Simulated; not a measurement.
Take CdTe in the rock salt structure (space group Fm-3m, No. 225; a = 6.024 Å; a model cell; relaxed with 0.1 eV smearing) as the base. Axes: x, y, z lie along the cube axes.

Calculations: Kohn–Sham DFT with the PBE-D3(BJ) functional, run with PAW and 420 eV plane waves, no SOC.

A first run, uniaxial strain ε_zz = +1.30 %, gives secant values C11 ≈ 95 GPa and C12 ≈ 29 GPa from its stress. A second run applies isotropic strain +2.67 %.

What does linear elasticity predict for the bulk modulus −ΔP/(ΔV/V₀) in the second run, and what does the run give?

Linear elasticity: (C11 + 2 C12)/3 = 51 GPa. The run gives 43 GPa; any difference comes from nonlinear terms at these strains and numerical noise.

Whether these cells are dynamically stable was not tested. All final runs are without spin polarisation. This is not the structure that CdTe has at room temperature and ambient pressure.
